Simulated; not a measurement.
## Corundum Ga₂O₃ (metastable phase): elastic constant C11 by level of theory

No measured elastic constant is used here.

| level (code) | value (GPa) | cell (Å³/atom) |
|---|---|---|
| LDA | 416 | 9.41 |
| PBE | ___ | 10.06 |
| PBEsol | 398 | 9.61 |
| r²SCAN | 412 | 9.64 |

Q: Fill in the missing entries.

A: 
- PBE, value (GPa): 352

Values are at the level's own relaxed cell; PBEsol at the measured cell. Cutoffs differ between the levels. The program's density-functional and Hartree–Fock values are scalar-relativistic unless marked +SOC, with PAW data made under PBE.
